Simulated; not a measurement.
Terminations of the (117) surface of germanium, measured from the surface '3 pairs of surface atoms bonded, H on every dangling bond'. Atoms come from or go to: Cl: ½ Cl2(g), F: ½ F2(g), H: ½ H2(g). ΔE is the energy of forming the row's surface from that one (negative: more stable at these reservoirs); the vacuum level's shift is aligned on the shared bottom. No zero-point or thermal terms. These are constructed structures in small cells; real faces may alloy, dewet or reconstruct in larger ones, and not all known structures of the face are among them. Slabs of about 14 Å with all that they carry, Fermi-Dirac smearing of 0.025 eV. Bottom of the slabs: built like the top, H on every dangling bond, free. Relaxed from the named starts with such symmetry as they have, on meshes of like density; energies extrapolated to zero smearing; no spin-orbit coupling, no U. Spin-polarised runs, if any, are marked in brackets, and their order is one that fits the cell; the others ran without spin. Where a second, spin-polarised start was run, the lower counts. A dash marks a value that is undefined for that row (no clear gap, or no work function of a gapped slab) or was not read reliably on its mesh.

Level of theory: PBE (plane waves to 420 eV, PAW).

```csv
surface,atoms added per 1x1,ΔE per 1x1 (eV),slab gap (eV),shift of the vacuum level (eV)
"3 pairs of surface atoms bonded, Cl on both atoms of one pair (paired Ge at depth 0.0 Å), H elsewhere","+1 Cl, -1 H",-1.48,0.89,0.63
"unpaired: 0 pairs of surface atoms bonded, no caps (3 Ge–Ge bonds formed)",-4 H,2.25,–,-0.01
"3 pairs of surface atoms bonded, no caps",-4 H,1.82,–,-0.01
"3 pairs of surface atoms bonded, H on 7 of 8 dangling bonds, none on a paired Ge at depth 0.8 Å [spin, 1.0 μB a cell]",-0.5 H,0.36,–,0.03
"3 pairs of surface atoms bonded, H on every dangling bond",none,0.00,0.95,0.00
"3 pairs of surface atoms bonded, Cl on a one-bond Ge at depth 1.6 Å, H on the other 7 dangling bonds","+0.5 Cl, -0.5 H",-0.75,?,0.20
"3 pairs of surface atoms bonded, H on all but both atoms of one pair (paired Ge at depth 0.0 Å)",-1 H,0.50,0.54,-0.02
"3 pairs of surface atoms bonded, H on 7 of 8 dangling bonds, none on a paired Ge at depth 0.6 Å [spin, 1.0 μB a cell]",-0.5 H,0.36,0.23,0.02
"3 pairs of surface atoms bonded, Cl on a paired Ge at depth 0.0 Å, H on the other 7 dangling bonds","+0.5 Cl, -0.5 H",-0.75,0.92,0.40
"3 pairs of surface atoms bonded, H on 7 of 8 dangling bonds, none on a one-bond Ge at depth 1.6 Å [spin, 1.0 μB a cell]",-0.5 H,0.35,0.24,0.02
"unpaired: 0 pairs of surface atoms bonded, F on every dangling bond","+7 F, -4 H",-21.08,?,2.71
"3 pairs of surface atoms bonded, H on 7 of 8 dangling bonds, none on a paired Ge at depth 0.0 Å [spin, 1.0 μB a cell]",-0.5 H,0.36,0.24,0.02
```

**Question.** Fill in the missing entries.

**Answer.** 
- 3 pairs of surface atoms bonded, Cl on a one-bond Ge at depth 1.6 Å, H on the other 7 dangling bonds, slab gap (eV): 0.90
- unpaired: 0 pairs of surface atoms bonded, F on every dangling bond, slab gap (eV): 0.66
